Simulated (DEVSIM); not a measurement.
System: abrupt In0.49Ga0.51P p-n junction, at 300 K.

Layer 1 from the left is In0.49Ga0.51P, thickness (μm) 0.740, Na (cm⁻³) 1e17, τn (s) 4e-9, τp (s) 4e-9. Layer 2 from the left is In0.49Ga0.51P, thickness (μm) 200, Nd (cm⁻³) 3e15, τn (s) 4e-9, τp (s) 4e-9.

Left contact: ohmic. Right contact: ohmic. Voltage is applied to the left contact. Recombination: SRH at mid-gap, radiative. Mobility is μmin + (μ − μmin)/(1 + (N/Nref)^α).

This is a model device: material constants are rounded textbook-type values typed into the input, and sizes, dopings and lifetimes were drawn at random. Values at 300 K.

In0.49Ga0.51P: gap (eV) 1.89, affinity (eV) 4, permittivity 11.8, Nc (cm⁻³) 9e17, Nv (cm⁻³) 1.3e19, μn (cm²/Vs) 1500, μp (cm²/Vs) 80, μn,min 400, μp,min 15, Nref,n 2e16, Nref,p 1.5e17, αn 0.7, αp 0.8, B (cm³/s) 1e-10.

DEVSIM, 1D drift-diffusion, Boltzmann statistics, complete ionisation; no tunnelling, impact ionisation, image-force lowering or self-heating.

Question: What does the simulation give for the largest field in the device at zero bias, the dark forward voltage at 1 A/cm², the potential step across the device at zero bias?

Answer: largest field in the device at zero bias 38000 V/cm; dark forward voltage at 1 A/cm² 1.488 V; potential step across the device at zero bias 1.617 V.
